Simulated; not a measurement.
Functionals compared on the (101) surface of orthorhombic SrSnO3 in its 1x1 cell (cut with top plane 4 O + 2 Sr, bottom plane 4 O), relaxed from an ideal cut (the real face may reconstruct), with unlike faces, outermost plane spacing 0.06 Å in the ideal cut (in the relaxation O ended outermost), in the program (plane waves, PAW). The structure was relaxed with PBE; the other rows are single points on it, each with its references at the same level. Cutoff 420 eV (500 eV for r2SCAN). The surface energy is the mean of two unlike faces.

Slab: 60 atoms, O36Sn12Sr12, 10.8 Å thick at the start; k 3x3x1, smearing 0.025 eV, dipole-corrected; all atoms relaxed; symmetry of the start imposed; no spin, no spin-orbit, no U. These notes are the PBE run's.

| functional | surface energy (J/m²) | rough cost of the single point |
|---|---|---|
| PBE | 1.08 | – |
| LDA | 1.40 | about 5 core-minutes (a rough figure) |
| PBEsol | 1.23 | around 4 core-minutes (rough) |
| RPBE | 0.91 | very roughly 4 core-minutes |
| r2SCAN | 1.34 | roughly 7 core-minutes |

The program is a code for electronic structure.
